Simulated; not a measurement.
Symmetric slabs, relaxed from ideal cuts in 1x1 cells, of elemental solids: surface energy (J/m²) by functional, in the program (plane waves, PAW). All structures are PBE's; the other columns are single points with references at the same level. No spin-orbit coupling, Hubbard U or dispersion. The rows are a random draw from the class, without slabs that broke up, higher cuts of a face and adsorbates that left their site.

| system | PBE (J/m²) | r2SCAN (J/m²) |
|---|---|---|
| hcp Re (11-20), ideal cut with outer spacing 1.39 Å | 3.13 | 3.29 |
| hcp Mg (10-10), ideal cut with outer spacing 0.92 Å | 0.63 | 0.69 |
| fcc Cu (221), ideal cut with outer spacing 0.60 Å | 1.49 | ? |
| alpha gallium (101), ideal cut with outer spacing 0.53 Å | 0.57 | 0.77 |
| bcc V (111), ideal cut with outer spacing 0.87 Å | 2.71 | 2.94 |
| hcp Mg (0001), ideal cut with outer spacing 2.59 Å | 0.53 | 0.60 |
| tetragonal indium (110), ideal cut with outer spacing 2.35 Å | 0.34 | 0.39 |
| bcc Ta (111), ideal cut with outer spacing 0.96 Å | 2.74 | 2.97 |

Task: Fit a straight line y = a·x + b by least squares to the 7 complete rows (x: PBE (J/m²); y: r2SCAN (J/m²)).

Result: the means are x̄ = 1.5214 and ȳ = 1.6643; Σ(x − x̄)² = 9.5637 and Σ(x − x̄)(y − ȳ) = 10.002, so a = 1.046 and b = ȳ − a·x̄ = 0.073. The largest residual is 0.101.

Task: What does the line predict for the withheld row, fcc Cu (221), ideal cut with outer spacing 0.60 Å, and what did the calculation give?

Result: the line gives 1.63; the calculation gave 1.74, a miss of 0.11, of the size of the fitted rows' scatter and rounding.

The program is an electronic-structure code.
